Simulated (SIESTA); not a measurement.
A user runs SIESTA on Mg3Al9FeSi5 (P-62m, 18 atoms in the cell) and asks whether the run is sound. The aim is a self-consistent single point with DFT, LDA PW92, numerical atomic orbitals DZP, PseudoDojo LDA standard norm-conserving potentials (rewritten from UPF to PSML).

Cell that was meant: a = 6.5543 Å, b = 6.5543 Å, c = 7.8178 Å, α = 90.00°, β = 90.00°, γ = 120.00°.

Part of the input:

```
# files in the folder: Al.psml Si.psml Fe.psml Mg.psml (PseudoDojo LDA standard)
SystemName  mg3al9fesi5
SystemLabel mg3al9fesi5

NumberOfAtoms                18
[...]
    -3.277172000    5.676229000    0.000000000
     0.000000000    0.000000000    7.817832000
%endblock LatticeVectors
AtomicCoordinatesFormat      Ang
%block AtomicCoordinatesAndAtomicSpecies
     9.351365890    0.000000000    3.486560483  1
     1.517274598    2.627996967   11.287000885  1
```

Output, abridged:

```
reinit: Reading from file input.fdf

reinit: System Name: mg3al9fesi5
reinit: System Label: mg3al9fesi5

NOTE on units for spin output:
   [... lines left out ...]
new_DM -- step:     1
Initializing Density Matrix...

Attempting to read DM from file... Failed...
initDM: WARNING: atom 16 has a closed-shell and cannot be polarized
initDM: WARNING: atom 17 has a closed-shell and cannot be polarized
initDM: WARNING: atom 18 has a closed-shell and cannot be polarized
DM filled with atomic data (user-defined):

InitMesh: MESH = 60 x 60 x 90 = 324000
InitMesh: Mesh cutoff (required, used) =   300.000   308.805 Ry

stepf: Methfessel-Paxton step function
       Using Hermite-Gauss polynomials of order  1
        iscf     Eharris(eV)        E_KS(eV)     FreeEng(eV)     dDmax    Ef(eV) dHmax(eV)
   scf:    1    15795.937878    15026.690006    15026.670375**********-10.081795 70.472477
     spin moment: {S} , |S| = {        0.0        0.0    0.44390 }     0.44390
   scf:    2    14921.080355    14963.086477    14963.086081222.149730 -9.234124 65.970621
     spin moment: {S} , |S| = {        0.0        0.0    0.17194 }     0.17194
   scf:    3    14888.472744    14921.500035    14921.472345161.368696 -8.594479 42.031557
   [... lines left out ...]
     spin moment: {S} , |S| = {        0.0        0.0   -0.00003 }    -0.00003
   scf:   34    14890.497968    14890.497968    14890.508190  0.000514 -7.497765  0.000006
     spin moment: {S} , |S| = {        0.0        0.0   -0.00001 }    -0.00001
   scf:   35    14890.497968    14890.497968    14890.508190  0.000597 -7.497765  0.000004
     spin moment: {S} , |S| = {        0.0        0.0    0.00000 }     0.00000
   scf:   36    14890.497968    14890.497968    14890.508190  0.000045 -7.497765  0.000003
     spin moment: {S} , |S| = {        0.0        0.0    0.00000 }     0.00000
SCF Convergence by DM+H criterion
max |DM_out - DM_in|         :     0.0000447273
max |H_out - H_in|      (eV) :     0.0000029963
SCF cycle converged after 36 iterations

Using DM_out to compute the final energy and forces

siesta: E_KS(eV) =            14890.4980

siesta: E_KS - E_eggbox =     14890.4980

siesta: Atomic forces (eV/Ang):
     1  -11.846707  -36.681823************
     2    0.317019    0.549315************
     3  -25.844228  -28.600877************
   [... 15 lines left out ...]
   Tot   -0.018422   -0.031904    0.014536
   Max************
   Res************    sqrt( Sum f_i^2 / 3N )
   Max************    constrained

Stress tensor Voigt[x,y,z,yz,xz,xy] (kbar):    -6245.74   -10880.30  -139175.14     2613.22     1508.74    -4013.65
   [... lines left out ...]
siesta: FreeEng =     14890.508190
siesta: Cell volume =        290.854289 Ang**3
siesta:       52100.39494408   18425549.57680154  kBar
   [... lines left out ...]
    12     0.934542    3.065458    0.000000  Si
    13     0.860666    3.139334    0.000000  Si
    14     0.934543    3.065457    0.000000  Si
    15     0.860667    3.139333    0.000000  Si
    16     2.851549    7.148451   -0.000001  Mg
    17     6.626446    3.373554   -0.000001  Mg
    18     2.851547    7.148453   -0.000001  Mg
 Total     0.000000                0.000004
```

Question: Is anything amiss in this input, and did it matter?

Answer: The run is not sound. The fault is a wrong length unit for the atomic positions: the Cartesian coordinates are in Bohr but are labelled Ang. They are thus read as too large, and once folded back into the cell, some atoms nearly coincide. To fix it, make label and numbers agree, by changing either. The run converged in 36 iterations without an error; against the sound input the free energy goes up by 1350 eV/atom, the pressure goes from -0.74 to 5210 GPa and the largest force goes from 1.395 to 426500 eV/Å. The full log also holds: “siesta: WARNING: Atoms     1  3532 too close: rij =    0.017392 Ang” and “siesta: WARNING: Atoms     2   887 too close: rij =    0.017392 Ang”.

An input that runs soundly differs in these lines (not the only fix; some lines may just follow from the change or write a value another way):
```diff
-SystemName  mg3al9fesi5
+SystemName  Mg3Al9FeSi5
-AtomicCoordinatesFormat      Ang
+AtomicCoordinatesFormat      Bohr
```

With that input, the run converged in 22 iterations: free energy E − TS -9402.3493 eV; Fermi level (on the code's own zero) -4.51 eV; pressure -0.74 GPa; largest force (vector length) 1.395 eV/Å; size of the cell's spin moment 0.00 μB (DFT, LDA PW92, numerical atomic orbitals DZP, PseudoDojo LDA standard norm-conserving potentials (rewritten from UPF to PSML)).

On the sound input: the starting cell comes from a database of published, mostly measured structures (it also holds non-ambient and calculated ones), without a prior relaxation at this level. Its lattice was rescaled by a random factor within 2.5 % of one. The starting moments vanished: the run ended non-magnetic, which need not be the lowest state. Values carry the incompleteness of an atom-centred basis. Forces in this geometry exceed 1 eV/Å.
